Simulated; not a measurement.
Start from SiC (space group P6_3mc, No. 186; a = 3.078 Å, c = 10.076 Å).

The change: a negative pressure, −2 GPa.

Levels (PAW, earlier PAW set): PBEsol (420 eV, without spin-orbit coupling); PBEsol+SOC (420 eV, with spin-orbit coupling).

The geometry is relaxed with PBEsol.

| Property | Value |
|---|---|
| PBEsol valence-band top at Γ | 0.00, 0.00, -0.05 eV |
| PBEsol lowest conduction level above the VBM at special points | M 2.12 eV; L 2.53 eV; H 3.12 eV; K 3.86 eV |
| PBEsol smallest direct gap | 3.24 eV |

With PBEsol+SOC at the same geometry, the valence-band top at Γ (three highest Kramers pairs, from the VBM) goes from 0.00, 0.00, -0.05 eV to 0.00, -0.01, -0.06 eV; the lowest conduction level above the VBM at special points goes from M 2.12 eV; L 2.53 eV; H 3.12 eV; K 3.86 eV to M 2.11 eV; L 2.52 eV; H 3.11 eV; K 3.85 eV; the smallest direct gap remains 3.24 eV.

Single points use the geometry relaxed with PBEsol. The spin-orbit shifts are approximate. Load acts through the strain it causes; cell and atoms are relaxed under it. No phonon test of stability was made.
